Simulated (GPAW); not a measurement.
Parameter sweep on CaCl2 (Pnnm, 6 atoms in the cell)

```cif
data_Ca2Cl4
_chemical_formula_sum 'Ca2 Cl4'
_space_group_name_H-M_alt 'Pnnm'
_space_group_IT_number 58
_space_group_name_Hall '-P 2 2n'
_cell_length_a 6.24000
_cell_length_b 6.43000
_cell_length_c 4.20000
_cell_angle_alpha 90.000
_cell_angle_beta 90.000
_cell_angle_gamma 90.000
loop_
_atom_site_label
_atom_site_type_symbol
_atom_site_symmetry_multiplicity
_atom_site_Wyckoff_symbol
_atom_site_fract_x
_atom_site_fract_y
_atom_site_fract_z
_atom_site_occupancy
Ca1 Ca 2 a 0.00000 0.00000 0.00000 1
Cl1 Cl 4 g 0.27500 0.32500 0.00000 1
```

Base run A: LDA (Perdew-Wang 92), GPAW PAW datasets LDA (gpaw-data 1.0.1) (GPAW 25.7.0), self-consistent single point.

Its settings: mode = pw; ecut = 550 eV; xc = LDA; kpts = 3 3 5; mesh shift (steps) = 0.5 0.5 0.5; occupations.name = methfessel-paxton; occupations.width = 0.2 eV; occupations.order = 0; nbands = -12; convergence.forces = 0.001 eV/Å; symmetry.symmorphic = false; symmetry.tolerance = 0.0005; maxiter = 100.

The starting cell comes from a database of published, mostly measured structures (it also holds non-ambient and calculated ones), without a prior relaxation at this level.

ΔF is the free energy per atom less that of run A. 

Run A gave: largest force (eV/Å) 0.214.

Runs:
- B: lattice scaled by 0.97
- C: lattice scaled by 0.97; ecut: 550 eV → 330 eV
- D: lattice scaled by 0.985
- E: lattice scaled by 0.985; ecut: 550 eV → 330 eV
- F: lattice scaled by 1.015
- G: lattice scaled by 1.015; ecut: 550 eV → 330 eV
- H: lattice scaled by 1.03
- I: lattice scaled by 1.03; ecut: 550 eV → 330 eV
- J: ecut: 550 eV → 330 eV; nbands: -12 → -6; convergence.bands: default → -4

Question: What does run J change against A?

Answer: The free energy rises by 63.7 meV/atom and the largest force moves little (0.214 to 0.213 eV/Å).

Question: What does run G change against A?

Answer: The free energy goes up by 89.2 meV/atom and the largest force goes from 0.214 to 0.231 eV/Å.

```json
[
 {"run": "A", "ΔF (meV/atom)": "0.00", "largest force (eV/Å)": "0.214"},
 {"run": "B", "ΔF (meV/atom)": "-14.5", "largest force (eV/Å)": "0.185"},
 {"run": "C", "ΔF (meV/atom)": "49.1", "largest force (eV/Å)": "0.180"},
 {"run": "D", "ΔF (meV/atom)": "-14.0", "largest force (eV/Å)": "0.194"},
 {"run": "E", "ΔF (meV/atom)": "49.7", "largest force (eV/Å)": "0.197"},
 {"run": "F", "ΔF (meV/atom)": "25.5", "largest force (eV/Å)": "0.234"},
 {"run": "G", "ΔF (meV/atom)": "89.2", "largest force (eV/Å)": "0.231"},
 {"run": "H", "ΔF (meV/atom)": "60.8", "largest force (eV/Å)": "0.253"},
 {"run": "I", "ΔF (meV/atom)": "124.5", "largest force (eV/Å)": "0.248"},
 {"run": "J", "ΔF (meV/atom)": "63.7", "largest force (eV/Å)": "0.213"}
]
```
